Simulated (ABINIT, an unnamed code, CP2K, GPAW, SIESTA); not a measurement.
Code comparison for ScIn₃ (Pm-3m, 4 atoms in the cell)

Self-consistent single point.

```
CELL_PARAMETERS angstrom
      4.49569     0.00000     0.00000
      0.00000     4.49569     0.00000
      0.00000     0.00000     4.49569
ATOMIC_POSITIONS crystal
  Sc 0.00000 0.00000 0.00000
  In 0.00000 0.50000 0.50000
  In 0.50000 0.00000 0.50000
  In 0.50000 0.50000 0.00000
```

Shared settings, as the unnamed code writes them: kpoints.mp_grid.grid = 6 6 6; scf.occupations.method = fermi_dirac; scf.occupations.width = 0.0073 Ry. Potentials and cutoffs stand in the table.

```csv
code,model,pressure (GPa),cutoff
CP2K,"LDA (Pade form), GPW, DZVP-MOLOPT-SR-GTH basis, GTH-PADE potentials (GTH_POTENTIALS)",-3.85,grid 600 Ry
GPAW,"LDA (Perdew-Wang 92), GPAW PAW datasets LDA (gpaw-data 1.0.1)",-4.47,800 eV
ABINIT,"LDA (PW92), norm-conserving pseudopotentials (PseudoDojo nc-sr-04 LDA standard)",-4.24,1061 eV
unnamed code,"LDA (PW92), PAW files made with PBE",-4.16,default
SIESTA,"LDA PW92, numerical atomic orbitals TZP, PseudoDojo LDA standard norm-conserving potentials (rewritten from UPF to PSML)",-4.50,grid 300 Ry
```

The spread over the programs that give each value: pressure within 0.65 GPa.

CP2K and SIESTA use small atom-centred bases, whose incompleteness enters pressures, forces and empty levels differently from a plane-wave cutoff. The unnamed code's pressure is given at a fixed set of plane waves, as the other plane-wave codes print theirs.

The starting cell comes from a database of computed structures (which also holds hypothetical and non-ambient phases and stackings), without a prior relaxation at this level.

Left out of this page: Elk (not drawn, or without a comparable value).

Keys are those of the unnamed code.
